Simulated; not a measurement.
The (111) surface of zinc-blende CdSe in its 1x1 cell (cut with top plane Cd, bottom plane Se), relaxed from an ideal cut (the real face may reconstruct), with unlike faces, outermost plane spacing 0.89 Å in the ideal cut, from a spin-polarised start

The numbers are results of PBE (plane waves to 420 eV, PAW), not measurements.

Slab: 8 atoms, Cd4Se4, 11.6 Å thick at the start; k 7x7x1, smearing 0.025 eV, dipole-corrected; all atoms relaxed; symmetry of the start imposed; spin-polarised from one start with parallel moments (other orders not tried), no spin-orbit, no U. The slab shows no gap over 0.04 eV on its mesh. The starting moment vanished.

```yaml
surface energy (mean of two unlike faces): 0.68 J/m²
surface energy before relaxation (mean of two unlike faces): 0.79 J/m²
work_function_of_the_top_face: 2.85 eV
energy_released_by_relaxation: 0.22 eV
cost: very roughly 2.1 core-minutes
```
